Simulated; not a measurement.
Relaxation of the outer planes of the (320) surface of fcc Al in its 1x1 cell, outermost plane spacing 0.56 Å in the ideal cut.

Method: PBE (plane waves to 420 eV, PAW).

Model: 19-atom slab, 10.1 Å thick at the start (thin: gaps and levels are the slab's own), 10x5x1 mesh, Fermi-Dirac 0.1 eV, dipole correction, all atoms relaxed; held to the part of the start's symmetry that mesh and held atoms allow; no spin, no spin-orbit, no U.

```json
[
 {"plane": "1", "atoms": "Al", "bulk spacing to the next (Å)": "0.561", "relaxed spacing (Å)": "?", "change (%)": "?", "rumpling (Å)": "0.00"},
 {"plane": "2", "atoms": "Al", "bulk spacing to the next (Å)": "0.561", "relaxed spacing (Å)": "0.317", "change (%)": "-43.5", "rumpling (Å)": "0.00"}
]
```

Task: Complete the blanks.

Result: 
- 1, relaxed spacing (Å): 0.579
- 1, change (%): 3.2
